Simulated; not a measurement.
The starting structures come from a database of crystals and need not be the phases stable at ambient conditions.

# Evanescent states of GaP (a hypothetical R-3m polymorph with Ga–Ga and P–P bonds, not the ambient zincblende phase, 4 atoms a cell, 21.0 Å³ an atom, -2 GPa at this level) along the normal of (001)

Computed with r2SCAN (plane waves, PAW).

No gap correction and no spin-orbit coupling.

Energies count from the valence-band top; κ is the least over a 12×12 mesh across the current.

```tsv
E (eV)	κ (1/Å)	where
0.04	0.066	Γ
0.10	0.072	Γ
0.17	0.078	Γ
0.24	?	Γ
0.32	?	Γ
0.39	0.090	Γ
0.46	?	Γ
0.53	?	Γ
0.59	?	Γ
0.67	?	Γ
0.73	?	Γ
0.81	0.101	Γ
0.88	0.101	Γ
0.94	0.090	off Γ
1.01	0.061	off Γ
```

Problem. Fill in the missing entries.

Solution. 
- 0.24, κ (1/Å): 0.082
- 0.32, κ (1/Å): 0.086
- 0.46, κ (1/Å): 0.093
- 0.53, κ (1/Å): 0.095
- 0.59, κ (1/Å): 0.097
- 0.67, κ (1/Å): 0.099
- 0.73, κ (1/Å): 0.100
